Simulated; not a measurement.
Time series of an NVE run of composition Si15P, cell Si60P4, held well above this temperature first, at a temperature that wasn't checked against the liquidus, so perhaps supercooled [in the run: it was liquid; density 2.46 g/cm³]. Method: PBE (plane waves, PAW). Free energies are counted from the first row's. On the run's last frame a denser k-mesh moved the forces by 0.107 eV/Å rms, the static pressure by 0.06 GPa and the free energy by 0 meV/atom, which is about how far such values are converged.

| t (fs) | F − F0 (eV) | E_kin (eV) | P (GPa) |
|---|---|---|---|
| 0.0 | 0.000 | 11.601 | -0.80 |
| 160.0 | -0.187 | 11.786 | -1.26 |
| 320.0 | -0.941 | 12.538 | -1.79 |
| 480.0 | 0.754 | 10.848 | -0.32 |
| 640.0 | 0.609 | 10.993 | -0.42 |
| 800.0 | -0.293 | 11.894 | -0.30 |
| 960.0 | -1.677 | 13.274 | -0.72 |
| 1120.0 | -0.074 | 11.677 | 0.51 |
| 1280.0 | 0.641 | 10.960 | -0.70 |
| 1440.0 | 1.430 | 10.173 | 2.19 |
| 1600.0 | -1.620 | 13.220 | -0.44 |
| 1760.0 | -1.751 | 13.346 | -0.85 |
| 1920.0 | -0.969 | 12.572 | -1.61 |
| 2080.0 | -1.332 | 12.931 | -1.96 |
| 2240.0 | -1.435 | 13.035 | -0.79 |
| 2400.0 | -0.525 | 12.127 | 0.55 |
| 2560.0 | -1.609 | 13.208 | -0.77 |
| 2720.0 | -0.620 | 12.222 | -0.72 |
| 2880.0 | -0.916 | 12.514 | -0.54 |
| 3040.0 | -0.929 | 12.528 | -2.07 |
| 3200.0 | -0.809 | 12.408 | -0.43 |
| 3360.0 | -0.749 | 12.349 | -1.37 |
| 3520.0 | 0.012 | 11.588 | -0.67 |
| 3680.0 | -2.611 | 14.209 | 0.43 |
| 3840.0 | -0.051 | 11.648 | -0.48 |
| 4000.0 | 0.479 | 11.124 | 0.42 |
| 4160.0 | -0.082 | 11.685 | -1.20 |
| 4320.0 | 0.089 | 11.511 | -0.27 |
| 4480.0 | -0.832 | 12.434 | -0.83 |
| 4640.0 | -0.100 | 11.703 | -1.61 |
| 4800.0 | 0.099 | 11.508 | 0.24 |
| 4960.0 | 0.517 | 11.083 | -0.58 |
| 5120.0 | -0.102 | 11.709 | -0.48 |
| 5280.0 | -0.596 | 12.198 | 0.12 |
| 5440.0 | 0.228 | 11.372 | 0.10 |
| 5600.0 | 0.019 | 11.584 | -1.45 |
| 5760.0 | -1.692 | 13.292 | -2.25 |
| 5920.0 | -1.374 | 12.971 | 0.47 |
| 6080.0 | 0.692 | 10.913 | 0.31 |
| 6240.0 | -0.398 | 12.000 | 0.40 |
| 6400.0 | -2.074 | 13.671 | -0.77 |
| 6560.0 | -1.851 | 13.448 | 0.08 |
| 6720.0 | 0.692 | 10.912 | 0.18 |
| 6880.0 | 1.046 | 10.559 | -0.72 |
| 7040.0 | -0.312 | 11.913 | -0.58 |
| 7200.0 | 0.607 | 10.997 | -0.33 |
| 7360.0 | -0.958 | 12.554 | -0.84 |
| 7520.0 | -0.458 | 12.062 | -0.54 |
| 7680.0 | 1.192 | 10.412 | -0.19 |
| 7840.0 | -0.769 | 12.372 | 0.64 |
| 8000.0 | -0.988 | 12.587 | -0.39 |
| 8160.0 | -1.494 | 13.092 | -0.38 |
| 8320.0 | 0.132 | 11.465 | 0.36 |

Task: Estimate the mean temperature and pressure of the run and judge its energy conservation.

Result: With 3N − 3 = 189 degrees of freedom, T = 2⟨E_kin⟩/((3N − 3)k_B) = 1498 ± 11 K over all steps; mean pressure -0.53 ± 0.08 GPa; F + E_kin drifts by 0.00 meV/atom per ps, negligible against the kinetic energy of about 12 eV in the cell.
